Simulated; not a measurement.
Data:

```yaml
crystal:
  lattice:
    - [0.00000, 3.31737, 3.22228]
    - [3.31737, 0.00000, 3.22228]
    - [3.31737, 3.31737, 0.00000]
  atoms:
    - { symbol: Sn, position: [0.00000, 0.00000, 0.00000] }
    - { symbol: Sn, position: [0.25000, 0.25000, 0.25000] }
```

The numbers are results of r2SCAN with spin-orbit coupling, rigid bands (plane waves, PAW), not measurements. Condition of this run: biaxial stress in (001) of -0.8 GPa (compression positive) (the target of the relaxation). Cell: cell and atoms relaxed with PBEsol, then loaded as said.

Is this a good metal at this level?

No. No gap is resolved, and few carriers conduct, as in a semimetal or a zero-gap semiconductor. N(E_F) = 0.073 states/eV a cell at 300 K and the Drude plasma energy along the best axis is 0.76 eV, several times under that of a simple or noble metal.
